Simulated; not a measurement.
Take TaN in the rock salt structure (space group Fm-3m, No. 225) as the base.

```
CELL_PARAMETERS angstrom
      0.00000     2.20805     2.20805
      2.20805     0.00000     2.20805
      2.20805     2.20805     0.00000
ATOMIC_POSITIONS crystal
  N  0.00000 0.00000 0.00000
  Ta 0.50000 0.50000 0.50000
```

The other end (x = 1) is VN in the rock salt structure (space group Fm-3m, No. 225): 8.72 Å³/atom, gap zero.

Level of theory: PBE, without spin-orbit coupling, earlier PAW set.

V replaces a fraction x of Ta; each row is one arrangement (x, atoms in the cell, starting space group or random), fully relaxed.

One change was made to it. Results:

| quantity | base | after |
|---|---|---|
| magnetic state | not spin-polarised | ferrimagnetic |
| deviation of the volume from the linear (Vegard-type) interpolation | – | +2.0 % |
| largest site moment | 0.00 μB | 0.53 μB |
| mean first-shell distances | – | Ta–N 2.124 Å (end compound 2.208 Å), V–N 2.109 Å (end compound 2.058 Å) |

Name the change that was made.
A) x(V) = 0.25, 8 atoms, P4/mmm
B) x(V) = 0.75, 8 atoms, P4/mmm
C) x(V) = 0.333, 6 atoms, I4/mmm

B, x(V) = 0.75, 8 atoms, P4/mmm. For comparison, the mean first-shell distances in the other runs: x(V) = 0.333, 6 atoms, I4/mmm gives Ta–N 2.176 Å (end compound 2.208 Å), V–N 2.176 Å (end compound 2.058 Å); x(V) = 0.75, 8 atoms, I4/mmm gives Ta–N 2.123 Å (end compound 2.208 Å), V–N 2.108 Å (end compound 2.058 Å); x(V) = 0.25, 8 atoms, P4/mmm gives Ta–N 2.187 Å (end compound 2.208 Å), V–N 2.165 Å (end compound 2.058 Å).

The magnetic state is the one reached from the starting moments; the real material's order can differ, and small cells can't hold many antiferromagnetic ones. Each cell is one ordered arrangement of few atoms, which overstates ordering effects compared with a random alloy. No phonon test of stability was made. Starting moments died away, wholly or in part, for x(V) = 0.75, 8 atoms, P4/mmm, Ta → V and x(V) = 0.75, 8 atoms, I4/mmm; another magnetic solution may exist. Spin-polarised in the final run: TaV3N4, Ta2VN3 and Ta3VN4; the other runs are not. This is not the structure that TaN has at room temperature and ambient pressure.
